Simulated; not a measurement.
Consider a (110) superlattice of 5 layers of InSb and 5 of CdTe (both in the zinc blende type), in-plane lattice that of InSb; the cell holds In5Sb5Cd5Te5; the substrate's cell, relaxed on its own mesh, departs from cubic by 0.3 %.

Values marked by level come from PBE (plane waves to 420 eV, PAW); r2SCAN (plane waves to 500 eV, PAW). Geometries and values that name no level are of the first. Spin–orbit coupling is left out; with elements this heavy it can move edges by tenths of an eV. Its k-point mesh 7×5×2, Fermi–Dirac width 0.01 eV.

### Question
Predict its period and gap.

### Answer
```
Item                                                                                               Value
-----------------------------------------------------------------------  -------------------------------
period                                                                                           23.44 Å
in-plane lattice vector                                                                          4.696 Å
strain of bulk CdTe held on this lattice, in plane and along the normal  +0.37 and +0.11 %, then -0.18 %
PBE gap of the superlattice over the mesh and listed points off it                         under 0.05 eV
r2SCAN gap of the superlattice over the mesh and listed points off it                            0.18 eV
```
